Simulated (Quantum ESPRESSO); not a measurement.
Input and output of a self-consistent single point for MgB4 (Pnma, 20 atoms in the cell) (Quantum ESPRESSO).

Computed with PBEsol, GBRV 1.5 ultrasoft (PBESOL) pseudopotentials (plane waves; Quantum ESPRESSO 7.5).

Input:

```fortran
&control
    calculation = 'scf',
    prefix = 'pwscf',
    outdir = './tmp',
    pseudo_dir = './',
    tprnfor = .true.,
    tstress = .true.,
/
&system
    ibrav = 8,
    celldm(1) = 10.6458930656,
    celldm(2) = 0.800469116886,
    celldm(3) = 1.355333675094,
    nat = 20,
    ntyp = 2,
    ecutwfc = 24,
    ecutrho = 120,
    occupations = 'smearing',
    smearing = 'gauss',
    degauss = 0.000734986,
/
&electrons
    conv_thr = 1.0d-9,
    mixing_beta = 0.4,
/
ATOMIC_SPECIES
Mg    24.3050  mg_pbesol_v1.4.uspp.F.UPF
B     10.8100  b_pbesol_v1.4.uspp.F.UPF
ATOMIC_POSITIONS bohr
Mg    4.8311062731    6.3912814655    9.2209731931
Mg    5.8147867924    2.1304271552    5.2077641801
Mg    0.4918402596    2.1304271552    2.0066045065
Mg   10.1540528059    6.3912814655   12.4221328667
B     8.2864437854    6.3912814655    2.2034124843
B     2.3594492801    2.1304271552   12.2253248889
B     7.6823958129    2.1304271552    9.4177811709
B     2.9634972527    6.3912814655    5.0109562023
B    10.0807026027    6.3912814655    5.0875727978
B     0.5651904628    2.1304271552    9.3411645754
B     5.8881369956    2.1304271552   12.3019414844
B     4.7577560699    6.3912814655    2.1267958888
B     3.9059781658    8.0274495207   13.5220355167
B     6.7399148998    0.4942591000    0.9067018565
B     1.4169683670    0.4942591000    6.3076668301
B     9.2289246985    8.0274495207    8.1210705431
B     9.2289246985    4.7551134103    8.1210705431
B     1.4169683670    3.7665952103    6.3076668301
B     6.7399148998    3.7665952103    0.9067018565
B     3.9059781658    4.7551134103   13.5220355167
K_POINTS automatic
4 5 3  1 1 1
```

The program printed (abridged):

```
     Self-consistent Calculation

     iteration #  1     ecut=    24.00 Ry     beta= 0.40

     total energy              =    -601.53947105 Ry
     estimated scf accuracy    <       2.24070779 Ry

     iteration #  2     ecut=    24.00 Ry     beta= 0.40

     total energy              =    -601.73874312 Ry
     estimated scf accuracy    <       0.16917405 Ry

     iteration #  3     ecut=    24.00 Ry     beta= 0.40

     total energy              =    -601.76432229 Ry
     estimated scf accuracy    <       0.01417484 Ry

   [... 6 blocks of this kind left out ...]

     iteration # 10     ecut=    24.00 Ry     beta= 0.40

     total energy              =    -601.76534889 Ry
     estimated scf accuracy    <          7.7E-09 Ry

     iteration # 11     ecut=    24.00 Ry     beta= 0.40
     End of self-consistent calculation

     the Fermi energy is     8.8270 ev

!    total energy              =    -601.76534889 Ry
     estimated scf accuracy    <          2.6E-10 Ry
     smearing contrib. (-TS)   =      -0.00000000 Ry
     internal energy E=F+TS    =    -601.76534889 Ry

     convergence has been achieved in  11 iterations

     Forces acting on atoms (cartesian axes, Ry/au):

     atom    1 type  1   force =     0.00183225    0.00000000   -0.00165268
     atom    2 type  1   force =    -0.00183225    0.00000000    0.00165268
     atom    3 type  1   force =    -0.00183225   -0.00000000   -0.00165268
     atom    4 type  1   force =     0.00183225    0.00000000    0.00165268
     atom    5 type  2   force =    -0.01176538    0.00000000   -0.00072894
   [... lines left out ...]

     Total force =     0.036103     Total SCF correction =     0.000015

          total   stress  (Ry/bohr**3)                   (kbar)     P=     -486.46
  -0.00321604   0.00000000   0.00000000         -473.10        0.00        0.00
   0.00000000  -0.00337327   0.00000000            0.00     -496.23        0.00
   0.00000000   0.00000000  -0.00333139            0.00        0.00     -490.06

   JOB DONE.
```

The run converged in 11 iterations. For comparison: a first run was changed to give this one (lattice scaled by 1.03; ecutwfc: 40 Ry → 24 Ry; ecutrho: 200 Ry → 120 Ry), and from it to this one the free energy goes up by 423 meV/atom, the pressure goes from -0.57 to -48.65 GPa, the largest force goes from 0.095 to 0.303 eV/Å and the gap on the mesh goes from 1.143 to 1.083 eV. A cutoff of 24 Ry is too low for these pseudopotentials: most of the rise in energy and of the negative pressure is basis-set error (Pulay stress in the pressure), not the effect of the stretched lattice.

The starting cell comes from a database of computed structures (which also holds hypothetical and non-ambient phases and stackings), without a prior relaxation at this level. For this run, on top of that: lattice scaled by 1.03. The shifted mesh does not hold Γ, so a gap read on it misses any band edge there.

Cost on one core of a shared machine: roughly 40 s.
